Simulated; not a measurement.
# TiO2 under a change: biaxial strain +1.80 %, plane normal [001], relaxed out of plane

Consider TiO$_{2}$ in the rutile structure (space group P4_2/mnm, No. 136; a = 4.643 Å, c = 2.964 Å). Axes: x, y, z lie along a, b, c of the conventional cell.

The change: biaxial strain +1.80 %, plane normal [001], relaxed out of plane (Cartesian); in-plane vectors clamped, the third vector and the atoms free.

Calculations: unnamed code, PBE, PAW, cutoff 420 eV, scalar-relativistic without spin-orbit coupling. k-mesh 7×7×11 (Γ-centred); smearing 0.05 eV (Fermi–Dirac).

| quantity | base | changed | shift |
|---|---|---|---|
| volume per atom | 10.65 Å³ | 10.92 Å³ | +0.27 Å³ |
| space group | P4_2/mnm (No. 136) | P4_2/mnm (No. 136) | – |
| shortest interatomic distance | 3.700 bohr | 3.696 bohr | -0.004 bohr |
| pressure (mean of the normal stresses, compression positive) | 0.00 GPa | -3.68 GPa | -3.686 GPa |
| band gap | 1.86 eV | 1.92 eV | +0.06 eV |
| gap character | direct at Γ | direct at Γ | – |
| width of the top valence band | 1.56 eV | 1.45 eV | -0.11 eV |
| electron mass | 0.58 mₑ along c, 1.2 mₑ across (at Γ) | 0.57 mₑ out of plane, 1.1 mₑ in plane (at Γ) | – |
| out-of-plane strain | – | -1.03 % | – |
| ratio −ε⊥/ε∥ | – | 0.57 | – |
| mean in-plane stress (compression positive) | – | -5.5 GPa | – |

Effective masses come from finite differences of ±0.01 Å⁻¹. No phonon test of stability was made. The final runs are not spin-polarised.
